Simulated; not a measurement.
Start from Al$_{2}$Pt (space group Fm-3m, No. 225; a = 5.896 Å).

Perturbation: every Al is replaced by P, then cell and atoms are relaxed.

Levels (PAW): PBEsol (420 eV, no SOC); PBEsol+SOC (420 eV, spin-orbit coupling included).

The geometry is relaxed with PBEsol.

- PBEsol pressure = 0.0 GPa

With PBEsol+SOC at the same geometry, the pressure goes from zero to -0.2 GPa.

Single points use the geometry relaxed with PBEsol. Differences between runs with and without spin-orbit coupling are approximate. Stability against distortions was not tested. As relaxed here, PtP2 is a hypothetical phase, not in the database extracts checked. The runs without spin-orbit coupling are not spin-polarised.
